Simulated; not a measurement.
```xyz
36
Lattice="4.0776 0.0000 0.0000 0.0000 5.7506 0.0000 0.0000 0.0000 36.4197" Properties=species:S:1:pos:R:3 pbc="T T T"
Ga     0.0000     0.0237     0.0000
As     2.0388     1.3915     0.0000
Zn     2.0388     2.8043     1.9861
Se     0.0000     4.2889     2.0321
Zn     0.0000     0.0204     4.0559
Se     2.0388     1.4450     4.0748
Zn     2.0388     2.8868     6.0916
Se     0.0000     4.3163     6.0738
Zn     0.0000     0.0100     8.0989
Se     2.0388     1.4398     8.1091
Zn     2.0388     2.8856    10.1286
Se     0.0000     4.3156    10.1224
Zn     0.0000     0.0094    12.1448
Se     2.0388     1.4393    12.1479
Zn     2.0388     2.8849    14.1686
Se     0.0000     4.3149    14.1667
Zn     0.0000     0.0092    16.1884
Se     2.0388     1.4391    16.1890
Zn     2.0388     2.8846    18.2099
Se     0.0000     4.3146    18.2099
Zn     0.0000     0.0092    20.2314
Se     2.0388     1.4391    20.2307
Zn     2.0388     2.8849    22.2512
Se     0.0000     4.3149    22.2530
Zn     0.0000     0.0094    24.2750
Se     2.0388     1.4393    24.2718
Zn     2.0388     2.8856    26.2912
Se     0.0000     4.3156    26.2974
Zn     0.0000     0.0100    28.3208
Se     2.0388     1.4398    28.3107
Zn     2.0388     2.8868    30.3281
Se     0.0000     4.3163    30.3459
Zn     0.0000     0.0204    32.3638
Se     2.0388     1.4450    32.3450
Zn     2.0388     2.8043    34.4337
Se     0.0000     4.2889    34.3876
```

Method: PBE (plane waves to 420 eV, PAW). No spin–orbit coupling; PBE gaps are too small against experiment. Its k-point mesh 8×6×1, Fermi–Dirac width 0.01 eV.

Task: This cell holds two materials in layers. Name them, and give its gap.

Result: A (110) superlattice of 1 layers of GaAs and 17 of ZnSe (both in the zinc blende type), in-plane lattice that of Ge; the cell holds Ga1As1Zn17Se17; the substrate's cell, relaxed on its own mesh, departs from cubic by 0.3 %.
The strain of bulk GaAs held on this lattice, in plane and along the normal is +0.37 and +0.09 %, then -0.12 %. The strain of bulk ZnSe held on this lattice, in plane and along the normal comes out as +0.59 and +0.31 %, then -0.29 % and the PBE gap of the superlattice over the mesh and listed points off it is 0.91 eV.
